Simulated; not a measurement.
Pb(Se,Te): Pb₈Se₃Te₅

A 16-atom cell of Pb(Se,Te) started in the rock salt structure, site fractions Se 0.375, Te 0.625, short-range order -0.07 in the first shell of the mixed sites (0 is random, a negative value favours unlike neighbours), space group R-3m at the end, an ordered arrangement that its symmetry holds.

The mixing enthalpy is taken against the end members in the rock salt type, relaxed in the same cell and mesh.

The numbers are results of PBE (plane waves to 420 eV, PAW), not measurements. Scalar-relativistic, without spin–orbit coupling; with elements this heavy it can move edges by tenths of an eV. Its k-point mesh 4×4×4, Fermi–Dirac width 0.01 eV.

```
Item                                                                                                    Value
----------------------------------------------------------  -------------------------------------------------
volume per atom                                                                                      33.38 Å³
Pb–Te bonds                                                      3.263 Å on average, from 3.221 to 3.292 (30)
Pb–Se bonds                                                      3.151 Å on average, from 3.149 to 3.155 (18)
mixing enthalpy per site of the mixed sublattice                                                       22 meV
departure of the mean lattice parameter from Vegard's line  under 0.15 %, inside the noise of the relaxations
PBE gap over the mesh and listed points off it                                                        0.58 eV
```

```yaml
crystal:
  lattice:
    - [0.00233, 6.43817, 6.43817]
    - [6.44050, 0.00000, 6.44050]
    - [6.44050, 6.44050, 0.00000]
  atoms:
    - { symbol: Pb, position: [0.01113, 0.00000, 0.00000] }
    - { symbol: Pb, position: [0.01113, 0.00000, 0.48887] }
    - { symbol: Pb, position: [0.01113, 0.48887, 0.00000] }
    - { symbol: Pb, position: [0.01549, 0.49484, 0.49484] }
    - { symbol: Pb, position: [0.48451, 0.00516, 0.00516] }
    - { symbol: Pb, position: [0.48887, 0.01113, 0.50000] }
    - { symbol: Pb, position: [0.48887, 0.50000, 0.01113] }
    - { symbol: Pb, position: [0.48887, 0.50000, 0.50000] }
    - { symbol: Se, position: [0.25000, 0.25000, 0.25000] }
    - { symbol: Se, position: [0.25000, 0.25000, 0.75000] }
    - { symbol: Se, position: [0.25000, 0.75000, 0.25000] }
    - { symbol: Te, position: [0.25000, 0.75000, 0.75000] }
    - { symbol: Te, position: [0.75000, 0.25000, 0.25000] }
    - { symbol: Te, position: [0.75000, 0.25000, 0.75000] }
    - { symbol: Te, position: [0.75000, 0.75000, 0.25000] }
    - { symbol: Te, position: [0.75000, 0.75000, 0.75000] }
```
